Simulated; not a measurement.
## How far PBE and r2SCAN part for VBiO4, uniaxial strain ε_zz = −4.31 %

Start from VBiO4 (space group I4_1/a, No. 88; a = 5.166 Å, c = 11.779 Å). Axes: x, y, z lie along a, b, c of the conventional cell.

(Cell as relaxed with PBE.)

Levels (PAW, earlier PAW set): PBE (420 eV, no spin-orbit coupling); r2SCAN (500 eV, no spin-orbit coupling).

Each level relaxes its own structure.

| base | PBE | r2SCAN |
|---|---|---|
| volume per atom | 13.10 Å³ | 12.70 Å³ |
| lattice parameter a | 5.166 Å | 5.121 Å |
| band gap | 2.26 eV | 2.48 eV |

Modification: the cell is compressed by 4.31 % along z with no lateral relaxation, atoms relaxed at fixed cell.

| quantity | PBE | r2SCAN |
|---|---|---|
| stress (xx, yy, zz, yz, xz, xy; compression positive) | (4.46, 4.46, 8.13, 0.00, 0.00, 0.00) GPa | (withheld) |
| shortest interatomic distance | 1.730 Å | (withheld) |
| energy relative to the base (free energy F) | +14 meV/atom | (withheld) |
| largest internal atomic displacement | 0.037 Å | (withheld) |

What does r2SCAN give?


- stress (xx, yy, zz, yz, xz, xy; compression positive), r2SCAN: (5.01, 5.01, 9.28, 0.00, 0.00, 0.00) GPa
- shortest interatomic distance, r2SCAN: 1.717 Å
- energy relative to the base (free energy F), r2SCAN: +15 meV/atom
- largest internal atomic displacement, r2SCAN: 0.040 Å

PBE's shortest interatomic distance lies 0.013 Å above r2SCAN's (0.8 %); PBE's energy relative to the base lies 1.5 meV/atom below r2SCAN's. Neither level is exact; r2SCAN is the comparison here, not a measurement.

With Bi present, leaving out spin-orbit coupling can change the band edges. Whether these cells are dynamically stable was not tested. Starting moments died away, wholly or in part, for the base; another magnetic solution may exist. The final runs are not spin-polarised.
